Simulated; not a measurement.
Input and output of a self-consistent single point for SrNiF₆ (R-3m, 8 atoms in the cell) (unnamed code).

Computed with PBEsol+U, PAW files made with PBE (plane waves; the unnamed code).

```
SrNiF6
1.0
    3.63099     2.09635     2.25259
   -3.63099     2.09635     2.25259
    0.00000    -4.19270     2.25259
Sr Ni F
1 1 6
Direct
  0.50000   0.50000   0.50000
  0.00000   0.00000   0.00000
  0.72210   0.72210   0.06795
  0.27790   0.27790   0.93205
  0.06795   0.72210   0.72210
  0.93205   0.27790   0.27790
  0.72210   0.06795   0.72210
  0.27790   0.93205   0.27790
```

Reference input (self-consistent single point, DFT, PBEsol, plane waves, PAW files made with PBE): basis.ecutwfc = 420 eV; kpoints.mp_grid.grid = 5 5 5; hamiltonian.xc = pbesol; hamiltonian.pseudopotentials = {kind: paw} (the program's default PAW files); scf.occupations.method = fixed. This run's input differs from it in these lines:

Unnamed-code input:
```diff
@@ -22,2 +22,6 @@
   pseudopotentials: { paw: { folder: ./paw }, kind: paw }
+  hubbard:
+    sites:
+      - { species: Ni, l: d, u_eff: 4.0 }
+    projectors: ortho-atomic
 scf:
```

The program printed (abridged):

```
SCF iter   1: F=—  HF=-14121.602367 eV  |F-HF|=—  |Δ(HF+E_count)|=         —  Δρ=3.83e-1  dr2=1.21e2  ethr=3.10e-3  ⟨swp⟩=4.0  Hψ=3106  notcnv=0  defer=113
all-band conjugate gradients solve this SCF's bands
   [... lines left out ...]
SCF iter  10: F=—  HF=-14100.506798 eV  |F-HF|=—  |Δ(HF+E_count)|=   3.50e-4  Δρ=7.78e-4  dr2=4.74e-4  ethr=1.57e-6  ⟨swp⟩=2.5  Hψ=1380  notcnv=0  defer=114
SCF iter  11: F=—  HF=-14100.506744 eV  |F-HF|=—  |Δ(HF+E_count)|=   5.44e-5  Δρ=4.83e-5  dr2=2.25e-6  ethr=6.76e-7  ⟨swp⟩=2.1  Hψ=1195  notcnv=0  defer=111
SCF iter  12: F=—  HF=-14100.506730 eV  |F-HF|=—  |Δ(HF+E_count)|=   1.42e-5  Δρ=1.34e-5  dr2=1.36e-7  ethr=3.21e-9  ⟨swp⟩=2.1  Hψ=1400  notcnv=0  defer=83
SCF iter  13: F=-14100.506730 eV  HF=-14100.506730 eV  |F-HF|=1.10e-8  |Δ(HF+E_count)|=   6.84e-8  Δρ=4.94e-6  dr2=1.79e-8  ethr=1.43e-10  ⟨swp⟩=14.0  Hψ=4623  notcnv=0
SCF 1 converged in 13 iterations: F = -14100.506730 eV  dr2 = 1.79e-8
Free energy (F): -14100.506730 eV
Internal energy: -14100.506730 eV  (E = F + TS)
E sigma→0 (E₀):  -14100.506730 eV
Fermi energy:    2.941909 eV
--- Forces (eV/Å), atoms counted from 1 ---
  atom   1  Sr     0.00000000     0.00000000     0.00000000
  atom   2  Ni    -0.00000000     0.00000000    -0.00000000
  atom   3  F      0.00000000     0.54409567     0.27578784
  atom   4  F      0.00000000    -0.54409567    -0.27578784
  atom   5  F     -0.47120069    -0.27204787     0.27578778
  atom   6  F      0.47120069     0.27204787    -0.27578778
  atom   7  F      0.47120069    -0.27204787     0.27578778
  atom   8  F     -0.47120069     0.27204787    -0.27578778
--- Stress (GPa, compression-positive) ---
       -5.656074       0.000000       0.000000
        0.000000      -5.656074       0.000000
       -0.000000       0.000000      -6.815030
  P = ⅓ Tr σ = -6.0424 GPa (-60.424 kbar)
  The stress holds the Pulay correction. Without it, at fixed plane waves, as pw.x and ABINIT print it: P = -6.5028 GPa
Occupation matrices written to occupation_matrices
```

The run converged in 13 iterations. Against the reference run the pressure moves little (-6.11 to -6.04 GPa), the largest force goes from 0.626 to 0.610 eV/Å and the gap on the mesh goes from 1.196 to 1.463 eV.

The starting cell comes from a database of computed structures (which also holds hypothetical and non-ambient phases and stackings), without a prior relaxation at this level. Its lattice was rescaled by a random factor within 2.5 % of one. Spin polarisation is off. The U value is a test value, and with U on an open shell several self-consistent states can exist. With a pressure of about -6 GPa the cell is away from its equilibrium volume at this level. The unnamed code's pressure includes its estimate of the finite-basis (Pulay) stress.
